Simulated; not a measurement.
Starting geometry of a relaxation of a model of amorphous Al58O87H2 on monolayer 1H MoS2 (0001), as an ab initio quench left it, thermal displacements included (the thermostat lags, so the frame can be far hotter than the set 300 K). It is a model cell: composition and starting density were chosen by hand.

```xyz
195
Lattice="12.7386 0.0000 0.0000 0.0000 11.0320 0.0000 0.0000 0.0000 19.4453" Properties=species:S:1:pos:R:3 pbc="T T T"
Mo     0.0000     1.8390     1.8630
Mo     1.5920     4.5970     1.8630
Mo     0.0000     7.3550     1.8630
Mo     1.5920    10.1130     1.8630
Mo     3.1850     1.8390     1.8630
Mo     4.7770     4.5970     1.8630
Mo     3.1850     7.3550     1.8630
Mo     4.7770    10.1130     1.8630
Mo     6.3690     1.8390     1.8630
Mo     7.9620     4.5970     1.8630
Mo     6.3690     7.3550     1.8630
Mo     7.9620    10.1130     1.8630
Mo     9.5540     1.8390     1.8630
Mo    11.1460     4.5970     1.8630
Mo     9.5540     7.3550     1.8630
Mo    11.1460    10.1130     1.8630
S      1.5920     0.9190     0.3000
S      0.0000     3.6770     0.3000
S      1.5920     6.4350     0.3000
S      0.0000     9.1930     0.3000
S      4.7770     0.9190     0.3000
S      3.1850     3.6770     0.3000
S      4.7770     6.4350     0.3000
S      3.1850     9.1930     0.3000
S      7.9620     0.9190     0.3000
S      6.3690     3.6770     0.3000
S      7.9620     6.4350     0.3000
S      6.3690     9.1930     0.3000
S     11.1460     0.9190     0.3000
S      9.5540     3.6770     0.3000
S     11.1460     6.4350     0.3000
S      9.5540     9.1930     0.3000
S      1.5920     0.9190     3.4250
S      0.0000     3.6770     3.4250
S      1.5920     6.4350     3.4250
S      0.0000     9.1930     3.4250
S      4.7770     0.9190     3.4250
S      3.1850     3.6770     3.4250
S      4.7770     6.4350     3.4250
S      3.1850     9.1930     3.4250
S      7.9620     0.9190     3.4250
S      6.3690     3.6770     3.4250
S      7.9620     6.4350     3.4250
S      6.3690     9.1930     3.4250
S     11.1460     0.9190     3.4250
S      9.5540     3.6770     3.4250
S     11.1460     6.4350     3.4250
S      9.5540     9.1930     3.4250
Al     4.8788     5.8243    13.2467
Al     1.3917     6.0966    16.2640
Al     7.7499     1.2122     6.0060
Al    10.0927     9.5527    16.2523
Al    11.7776     3.1114     9.4052
Al     1.8663     9.0136    15.2035
Al     9.2179     9.9242     8.5935
Al     3.2172     2.7783     9.7851
Al     8.4643     1.9521    14.3363
Al     6.0195     1.9034     9.9043
Al    11.3058     7.8491     7.9108
Al     9.7367     3.8958     6.6339
Al     9.3373     6.9856    15.3089
Al     6.8679     4.6133    14.9702
Al     9.4095     2.1842     8.8530
Al    11.9797     6.1182    10.3183
Al     5.8306    10.7896    12.1986
Al    11.8192     5.4431    13.8976
Al     7.1132     5.9292     7.2705
Al     0.4015     0.9609    15.2743
Al     2.1353     4.1871     6.3083
Al    12.3214     2.6710    12.6381
Al     8.6627     9.5196    11.7537
Al     1.6381     6.8894    12.3200
Al     9.7679     3.9833    16.0895
Al     1.8971     3.9749    14.7655
Al    11.9923     8.4841    13.7577
Al     9.3213     6.1600     8.6103
Al     5.1423     8.7890    14.5229
Al     7.6453    10.1081    14.6261
Al     3.7165     7.5887     9.3325
Al     3.0438    10.7736    13.3688
Al     2.2151     6.9840     6.9710
Al     2.9239     9.6596    10.8580
Al     0.1587     9.3435     6.1899
Al     4.8241     6.6600     6.1534
Al     9.4903     3.6370    11.6496
Al     2.5534     4.1219    12.1589
Al     4.6041     4.5354     8.3538
Al    11.2422     6.4875    17.3196
Al     3.4558     9.5300     7.2722
Al     1.6644     5.2268     9.1265
Al    11.4567     9.4010    10.6829
Al    10.7378    11.0270    13.6893
Al     7.7010     6.3588    12.7459
Al    12.3056     3.4820    16.6019
Al     1.4448     1.2918     7.2653
Al     4.6184     2.6084    13.0731
Al     5.3915     0.8038    15.4177
Al     0.8781     0.9087    10.4985
Al     6.1369     6.7458    10.2112
Al     4.3302     3.9008    16.0541
Al    11.9633     5.8864     6.4309
Al     6.8551     9.2592     6.6753
Al     6.2835     9.8896     9.5337
Al     5.1143     0.6296     7.1426
Al    10.5226     1.1110    16.8884
Al    11.7923     0.2066     8.1965
O      5.6277     5.0834     6.9078
O      8.4732     5.0216    11.9828
O      1.7990    10.8154    14.8057
O      8.6794     8.7917    15.4662
O      2.8778     4.0313     8.0283
O      6.4502     9.5540    13.3780
O      5.9955     4.1492    13.4716
O     10.7592     8.0135    16.7200
O      8.4623     7.8721    12.2683
O      5.7252     4.7899    16.3636
O      9.5605     7.9694     8.2875
O      5.4353     8.3127     9.8213
O      3.6320     2.7437    11.6932
O     10.2671     2.6023    10.3991
O      7.1541    10.3673    10.9866
O      4.6856     5.9846     9.3619
O      8.7744     5.2835     7.0933
O      7.8354    10.4671     5.9766
O      1.7749     8.7068     6.3420
O      8.7759     2.5027     6.4873
O      5.1953     9.8863     6.6813
O     11.2118     6.0926     8.1103
O      7.4425     6.2358     8.9963
O     11.3725     9.4911    12.4457
O      9.5951     5.7154    16.6811
O      6.5510     7.4356     6.4934
O      4.3150    10.3031    11.6391
O      3.9418     7.7313     7.3437
O      3.4514     9.2122    14.1607
O      1.8978    10.9216    11.8307
O     12.1428     7.6723     6.2048
O      2.4394     4.3015    10.4097
O      7.1448     0.8833    14.7670
O      3.2825     0.4346     7.1425
O      3.0180     5.6904    12.7713
O      0.9135     5.4464     6.8345
O      5.2442     7.1176    14.4027
O      1.0244     8.1915    13.5674
O      0.0503     6.2749    11.8799
O     11.3671     9.7713    14.8816
O     12.6329     2.2819    10.9229
O     12.6068     1.8371     8.4793
O      6.1500     1.6699     6.4145
O     11.4565     9.5697     7.5170
O      2.6459     7.8760    11.1117
O     10.5238     3.3363     8.1531
O      3.2227     5.8068     6.0459
O     12.2066     0.7316    16.7251
O      7.6556     2.1367     9.2829
O      8.2424     3.3714    15.2666
O     10.0856     5.7589    10.3109
O     12.7264     4.6582     9.5838
O      8.9758    10.6229    13.2152
O     10.8543     6.9502    14.0778
O      0.3059     0.0411     6.7699
O      4.6464     2.1101    16.2330
O     12.5168    10.6969     9.8435
O      1.1372     3.4117    13.1446
O     12.7234     5.3406    17.3058
O     10.5851     2.9271    17.1753
O      2.0926     6.8611     8.8717
O      6.0303     1.5464    11.6112
O      0.9245     2.6573    15.7072
O      5.4173     0.4707     9.1361
O      0.7226     5.5624    14.7033
O      4.5503     0.8044    13.6667
O      8.0935     5.9728    14.5445
O     12.0556     1.2187    13.5395
O      9.5214    10.7499    17.2748
O      4.9488     3.0969     9.2701
O      3.5464     3.6353    14.2151
O      8.4468     2.4547    12.5322
O      6.0303     6.3272    11.9929
O      1.6473     2.5663     6.0582
O     12.0128     7.9175     9.7982
O     10.0469     0.5021     8.3632
O      9.7585     9.7185    10.4216
O      2.7727     4.9375    16.2253
O      5.6845    10.0168    15.7267
O      7.4897     9.8355     8.3470
O      1.4133     7.8558    16.3618
O      9.9462     1.1719    14.9520
O     11.3548     4.2609    15.2781
O      2.1246     1.4537     9.3210
O     11.0446     4.6393     5.7542
O     11.1117     4.0101    12.7376
O      3.1469     9.2550     9.0342
H      9.3124     5.5941    11.0612
H      7.6579     2.0982    11.9394
```

Method: PBE, scalar-relativistic without spin-orbit coupling (plane waves to 420 eV, PAW). Sampling: the zone centre alone; Fermi-Dirac width 0.05 eV; no spin polarisation. The cell is held.

Cut-offs for bonds: Mo-Mo 3.04 Å, Mo-S 2.67 Å, Mo-Al 2.85 Å, Mo-O 2.42 Å, Mo-H 2.04 Å, S-S 2.46 Å, S-Al 2.49 Å, S-O 2.05 Å, S-H 1.63 Å, Al-Al 2.66 Å, Al-O 2.24 Å, Al-H 1.82 Å, O-O 1.58 Å, O-H 1.16 Å, H-H 0.90 Å. S is treated as a cation here, beside O as the anion. Two cations that share two anions don't count as bonded, nor two that share one unless they lie closer than Mo-Mo 2.95 Å, Mo-S 2.60 Å, Mo-Al 2.77 Å, S-S 2.25 Å, S-Al 2.42 Å, Al-Al 2.59 Å.

**Question.** What does the relaxation do?

**Answer.** The energy falls by 59 meV/atom in 22 steps, and the largest force component goes from 3.33 to 0.025 eV/Å. The run converged. Stress components of up to 1.2 GPa stay. Mean coordination at one set of cut-offs (metal atoms count O alone, so Mo, which keeps its S neighbours but has no O, is left out; crystal and film together): S 3.03 to 3.03, Al 4.21 to 4.26, O 2.83 to 2.86, H 1.00 to 1.00.

**Question.** Which 12 atoms move most, and how (Å, apart from the cell's own change and a common shift)?

**Answer.** 
```csv
atom,dx,dy,dz
O137,0.67,-0.43,0.33
O142,-0.06,-0.65,0.31
O185,-0.51,-0.13,0.14
O180,0.44,-0.04,0.02
Al90,-0.18,-0.31,-0.24
Al101,0.10,-0.37,0.20
O187,0.32,-0.09,-0.26
O186,-0.07,-0.38,0.14
Al94,-0.06,0.22,-0.32
O150,0.26,-0.08,-0.29
O189,-0.18,0.02,-0.33
Al54,0.01,-0.07,-0.37
```
